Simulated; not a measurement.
Cd on the Pb site (Cd_Pb) (orthorhombic CsPbBr3 host)

Calculation: PBE, PAW (plane waves to 420 eV). A supercell of 80 sites (2×1×2 repeats of a cell of 20 atoms) was used; the energies come from a 1×2×1 shifted sampling of its zone. Site at the start: the Pb site. Energies of charged states are corrected for periodic images (point charge plus alignment at distant sites). Dielectric constants: PBE linear response of the host. Host gap at this level: 2.13 eV. Finite-size and sampling errors can reach tenths of an eV here.  Spin–orbit coupling is left out, which matters for these heavy elements. Each state is the lowest found from its start.

Charges with a result: +1, 0, −1. Others weren't obtained, and one of them could lie lower, also by skipping a charge.

| charge | moment (μB) | largest move off a lattice site (Å) | image correction with alignment (eV) |
|---|---|---|---|
| +1* | quenched | 0.28 | – |
| 0 | not spin-polarised | 0.27 | 0.00 |
| −1 | 1.0 | 0.26 | 0.06 |

* At this level the carrier isn't localised at the defect: at charge +1 holes occupy the valence band. Such a state is shallow or no state of the defect, and this cell gives it no level.

Starting moments that weren't kept: charge +1 began with 1 μB and ended with 0.0.

Transition levels above the valence-band maximum: ε(0/−1) = 1.93 eV. On the lower envelope of the bound states, inside the gap: (0/−1) at 1.93 eV.

Flagged in the runs: a host whose relaxation on this sampling wasn't shown to rest, a strain field that reaches the edge of the cell.

All states together cost roughly 90 core-minutes.
